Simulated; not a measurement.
Start of a relaxation of bcc Nb (1 1 1) on zinc-blende InSb (1 1 1) (film strained to the substrate, started from cuts of the bulks and a machine-learned relaxation; slabs In4Sb4 and Nb10, which can lie off the formulas), prepared with a machine-learned potential:

```yaml
crystal:
  lattice:
    - [4.69342, 0.00000, -0.01046]
    - [2.34671, 4.06463, 0.10234]
    - [0.32789, 1.41208, 24.62319]
  atoms:
    - { symbol: In, position: [0.23805, 0.52132, 0.00674] }
    - { symbol: In, position: [0.49411, 0.72234, 0.18830] }
    - { symbol: In, position: [0.76691, 0.09293, 0.34444] }
    - { symbol: In, position: [0.42878, 0.07631, 0.49203] }
    - { symbol: Sb, position: [0.51616, 0.85610, 0.07214] }
    - { symbol: Sb, position: [0.83699, 0.03763, 0.22885] }
    - { symbol: Sb, position: [0.11139, 0.39928, 0.38890] }
    - { symbol: Sb, position: [0.81741, 0.41662, 0.57224] }
    - { symbol: Nb, position: [0.16129, 0.71152, 0.64763] }
    - { symbol: Nb, position: [0.49026, 0.06206, 0.61528] }
    - { symbol: Nb, position: [0.51038, 0.00218, 0.72768] }
    - { symbol: Nb, position: [0.83644, 0.35620, 0.68922] }
    - { symbol: Nb, position: [0.86177, 0.29261, 0.80757] }
    - { symbol: Nb, position: [0.18576, 0.64780, 0.76654] }
    - { symbol: Nb, position: [0.21388, 0.58399, 0.88504] }
    - { symbol: Nb, position: [0.53691, 0.93942, 0.84484] }
    - { symbol: Nb, position: [0.56417, 0.87952, 0.95515] }
    - { symbol: Nb, position: [0.89021, 0.22859, 0.92629] }
```

Calculation: PBE (plane waves to 420 eV, PAW). Spin–orbit coupling is left out; the runs are not spin-polarised. Its k-point mesh 8×8×1, Fermi–Dirac width 0.05 eV.

Held fixed: cell quantities a, b, gamma; free forces relaxed under 0.04 eV/Å.

Q: What does it relax into, and how much energy is released?

A: The energy falls by 0.383 eV, and the end has space group P1.

```yaml
crystal:
  lattice:
    - [4.69322, 0.00113, -0.04538]
    - [2.34690, 4.06361, 0.13368]
    - [0.14457, 1.71220, 24.43455]
  atoms:
    - { symbol: In, position: [0.21260, 0.50750, 0.01082] }
    - { symbol: In, position: [0.61116, 0.73078, 0.18659] }
    - { symbol: In, position: [0.99540, 0.95994, 0.34285] }
    - { symbol: In, position: [0.37194, 0.18029, 0.50035] }
    - { symbol: Sb, position: [0.56636, 0.80389, 0.06821] }
    - { symbol: Sb, position: [0.95716, 0.03902, 0.22478] }
    - { symbol: Sb, position: [0.34186, 0.26733, 0.38282] }
    - { symbol: Sb, position: [0.72670, 0.46348, 0.57219] }
    - { symbol: Nb, position: [0.08568, 0.74561, 0.64836] }
    - { symbol: Nb, position: [0.40899, 0.09941, 0.61641] }
    - { symbol: Nb, position: [0.44729, 0.02498, 0.72988] }
    - { symbol: Nb, position: [0.76768, 0.38313, 0.69076] }
    - { symbol: Nb, position: [0.80784, 0.30694, 0.80794] }
    - { symbol: Nb, position: [0.12720, 0.66662, 0.76760] }
    - { symbol: Nb, position: [0.16943, 0.58850, 0.88709] }
    - { symbol: Nb, position: [0.48766, 0.94950, 0.84413] }
    - { symbol: Nb, position: [0.52698, 0.87812, 0.95430] }
    - { symbol: Nb, position: [0.84895, 0.23135, 0.92377] }
```
